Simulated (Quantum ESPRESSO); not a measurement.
A self-consistent single point of HfBrN (Pmmn, 6 atoms in the cell) with Quantum ESPRESSO.

Method of the run: vdW-DF-cx, GBRV 1.5 ultrasoft (PBE) pseudopotentials (plane waves; Quantum ESPRESSO).

```xyz
6
Lattice="3.5609 0.0000 0.0000 0.0000 4.1165 0.0000 0.0000 0.0000 8.6440" Properties=species:S:1:pos:R:3 pbc="T T T"
Br     1.7805     2.0583     2.9329
Br     0.0000     0.0000     5.7111
N      1.7805     2.0583     8.2896
N      0.0000     0.0000     0.3544
Hf     0.0000     2.0583     0.8644
Hf     1.7805     0.0000     7.7796
```

Reference input (self-consistent single point, DFT, PBEsol, plane waves, GBRV 1.5 ultrasoft (PBESOL) pseudopotentials): ecutwfc = 40 Ry; ecutrho = 320 Ry; occupations = smearing; smearing = fd; degauss = 0.0073499 Ry; potentials = {Br: br_pbesol_v1.4.uspp.F.UPF, N: n_pbesol_v1.2.uspp.F.UPF, Hf: hf_pbesol_v1.uspp.F.UPF}; K_POINTS = automatic 6 6 3 0 0 0; conv_thr = 1e-10 Ry; mixing_beta = 0.4. This run's input differs from it in these lines:

```diff
@@ -17,2 +17,3 @@
     degauss = 0.0073499
+    input_dft = 'vdw-df-cx'
 /
@@ -23,5 +24,5 @@
 ATOMIC_SPECIES
-Br    79.9040  br_pbesol_v1.4.uspp.F.UPF
-N     14.0070  n_pbesol_v1.2.uspp.F.UPF
-Hf   178.4900  hf_pbesol_v1.uspp.F.UPF
+Br    79.9040  br_pbe_v1.4.uspp.F.UPF
+N     14.0070  n_pbe_v1.2.uspp.F.UPF
+Hf   178.4900  hf_pbe_v1.uspp.F.UPF
 ATOMIC_POSITIONS crystal
```

Output (repeated stretches shortened):

```
     Self-consistent Calculation

     iteration #  1     ecut=    40.00 Ry     beta= 0.40

     negative rho (up, down):  2.278E-01 0.000E+00

     total energy              =    -448.08379059 Ry
     estimated scf accuracy    <       6.57788308 Ry

     iteration #  2     ecut=    40.00 Ry     beta= 0.40

     negative rho (up, down):  2.270E-01 0.000E+00

     total energy              =    -449.56702502 Ry
     estimated scf accuracy    <       3.58905257 Ry

     iteration #  3     ecut=    40.00 Ry     beta= 0.40

     negative rho (up, down):  2.288E-01 0.000E+00

     total energy              =    -450.08706734 Ry
     estimated scf accuracy    <       0.14882697 Ry

   [... 10 blocks of this kind left out ...]

     iteration # 14     ecut=    40.00 Ry     beta= 0.40

     negative rho (up, down):  2.334E-01 0.000E+00

     total energy              =    -450.12450374 Ry
     estimated scf accuracy    <          4.8E-10 Ry

     iteration # 15     ecut=    40.00 Ry     beta= 0.40

     negative rho (up, down):  2.334E-01 0.000E+00
     End of self-consistent calculation

     the Fermi energy is     7.7678 ev

!    total energy              =    -450.12450374 Ry
     estimated scf accuracy    <          2.8E-11 Ry
     smearing contrib. (-TS)   =      -0.00000031 Ry
     internal energy E=F+TS    =    -450.12450343 Ry

     convergence has been achieved in  15 iterations

     negative rho (up, down):  2.334E-01 0.000E+00

     Forces acting on atoms (cartesian axes, Ry/au):

     atom    1 type  1   force =     0.00000000    0.00000000   -0.00601131
     atom    2 type  1   force =     0.00000000    0.00000000    0.00601131
     atom    3 type  2   force =     0.00000000    0.00000000    0.01782725
     atom    4 type  2   force =     0.00000000    0.00000000   -0.01782725
     atom    5 type  3   force =     0.00000000    0.00000000   -0.01378547
   [... lines left out ...]
     Total force =     0.032984     Total SCF correction =     0.000018
   [... lines left out ...]

     negative rho (up, down):  2.334E-01 0.000E+00
          total   stress  (Ry/bohr**3)                   (kbar)     P=      -22.39
  -0.00021999   0.00000000   0.00000000          -32.36        0.00        0.00
   0.00000000  -0.00008277   0.00000000            0.00      -12.18        0.00
   0.00000000   0.00000000  -0.00015378            0.00        0.00      -22.62

   JOB DONE.
```

The run converged in 15 iterations. Against the reference run the pressure goes from -2.46 to -2.24 GPa, the largest force goes from 0.532 to 0.458 eV/Å and the gap on the mesh goes from 2.041 to 2.056 eV.

The starting cell comes from a database of published, mostly measured structures (it also holds non-ambient and calculated ones), without a prior relaxation at this level. Spin-orbit coupling is off.

Cost on one core of a shared machine: roughly 4 min.
